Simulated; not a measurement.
Consider La vacancy in LaCl3 (P6_3/m), charge state -3. The step: a nearby La atom hops onto the vacant site; the atom moves 4.67 Å along (-0.63, -0.31, 0.49) of the unit cell; the moving atom starts with neighbours Cl at 2.79, Cl at 2.82, Cl at 2.91, Cl at 2.99, Cl at 3.00, Cl at 3.04, 2 Cl at 3.06, Cl at 3.09 Å and ends with Cl at 2.79, Cl at 2.82, Cl at 2.91, Cl at 2.99, Cl at 3.00, Cl at 3.04, 2 Cl at 3.06, Cl at 3.09 Å. DFT values are from the program (plane-wave PAW, 420 eV unless said) in a cell of 64 host sites, spin-restricted, static, with no finite-size correction. The charge state is imposed; whether it is stable for some Fermi level was not computed. Forms of the defect that were not tried may lie lower. For the PBE band: the saddle point's order was not checked.

```
Level                                                                      Forward barrier (eV)  Cost of the band or of the saddle's single point
-------------------------------------------------------------------------  --------------------  ------------------------------------------------
CHGNet universal potential (has no charge state), its own band                             0.96                                                 -
PBE, the Γ point alone, band relaxed                                                       1.77                           roughly 28 core-minutes
PBE, a 2×2×2 k-point mesh shifted by half a step along c, same geometries                  1.78             about 5 core-minutes (a rough figure)
HSE06, Γ point alone, same geometries                                                       ___                    around 18 core-minutes (rough)
```

Q: What belongs in the gaps?

A: 
- HSE06, Γ point alone, same geometries, Forward barrier (eV): 1.88

The program is a quantum-chemistry and plane-wave code.
